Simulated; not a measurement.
## O on the 1x1 (001) surface of TiAl3 (cut with top plane 2 Al), one in a 1x1 cell, started at the site 'bridge Al-Al (span 2.7 Å)'

Method: PBE (plane waves to 420 eV, PAW).

Slab: 11 atoms, 8.4 Å thick at the start under the adsorbate (thin: gaps and levels are the slab's own); k 8x8x1, smearing 0.1 eV, dipole-corrected; 4 atoms held, the rest relaxed; symmetry of the start imposed; no spin, no spin-orbit, no U, no dispersion correction. At the end it is bonded to 2 Al. In PBE it is, or lies within 0.03 eV of, the lowest of the starts that converged.

| Property | Result |
|---|---|
| adsorption energy against ½ O2(g) | -3.78 eV |
| work function of the top face | 4.50 eV |
| change of the work function | 0.24 eV |
| change of the step from the bottom to the top vacuum level, against the clean slab | 0.28 eV |
| energy released by relaxation | 0.80 eV |
| height of the binding atom over the mean of the host atoms within 0.3 Å of the top one | 0.985 Å |
| nearest host atoms of the binding atom | Al at 1.85 Å, Al at 1.85 Å |
| largest move of a host atom | 0.11 Å |
| note | the adsorbate left its starting site by 0.9 Å |
| cost | around 2.8 core-minutes (rough) |

A negative adsorption energy means that the adsorbate is more stable on the surface than in its reference.
